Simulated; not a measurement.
Surface dipole of N on the unreconstructed (111) surface of fcc Al against coverage, at the site 'top Al', the lowest in the largest cell among the sites where it stayed whole and in place in three cells or more (slabs this thin don't tell apart sites within some 0.05 eV). This is not the stable site: N prefers the threefold hollows of Al(111), and here the symmetry of the start keeps it atop. The rows are for this held, non-magnetic state. The height is over the surface plane and isn't the Al–N bond length: in the two larger cells the Al atom under N sinks below its neighbours, which it can't do in the smallest cell. Each cell holds one N; the change of the work function counts from the clean slab in the same cell, the adsorption energy from ½ N2(g) (no zero-point or thermal terms).

Computed with PBE (plane waves to 420 eV, PAW).

Slabs of 4 planes (7.0 Å), the lower half held, dipole-corrected, Fermi-Dirac smearing 0.1 eV, no spin-orbit coupling.

```csv
area an adsorbate A (Å²),k-mesh,Δφ (eV),E_ads (eV),height (Å),moment of the cell (μB)
63.7,4x4,0.78,2.79,1.33,0.00
28.3,6x6,1.50,2.85,1.16,0.00
7.1,12x12,4.49,3.55,1.83,0.00
```

Problem. Work out the dipole that each adsorbate adds along the outward normal, from the Helmholtz relation, and say how it changes with coverage.

Solution. A sheet of dipoles p at n = 1/A per area shifts the vacuum level, Δφ = −e n p/ε₀, so p = −ε₀ A Δφ/e with ε₀ = 0.005526 e/(V·Å) and 1 e·Å = 4.803 D. A = 63.7 Å²: p = -0.275 e·Å = -1.32 D. A = 28.3 Å²: p = -0.235 e·Å = -1.13 D. A = 7.1 Å²: p = -0.176 e·Å = -0.85 D. The dipole points into the surface at the lowest coverage (positive end inward, raising the work function) and keeps 64 % of that size in the densest layer.

Depolarisation. In Topping's model the dipoles weaken each other as p = p₀/(1 + κ α n^(3/2)), with κ near 9 for a square net and 11 × (√3/2)^(3/2) ≈ 8.9 for a triangular one, so 1/p is a line in n^(3/2). The least-squares line through the cells n × n (rows such as 2 × 1 have another κ) gives p₀ = -1.27 D and α = 1.1 Å³ (κ = 9); it meets the rows within 6 %, with 3 points for two parameters, which is no strong test. The height of N changes between the cells too, so α here takes up changes of geometry and bonding and isn't a pure polarisability.

Binding. From the thinnest to the densest layer E_ads moves by 0.76 eV: N is held less well in the densest layer. E_ads is positive throughout, so N atop Al is unstable against N2 gas; this doesn't hold for the hollow sites, where N binds far more strongly. The k-meshes are equally dense in all three cells, but the slabs are thin, which leaves some hundredths of an eV open.
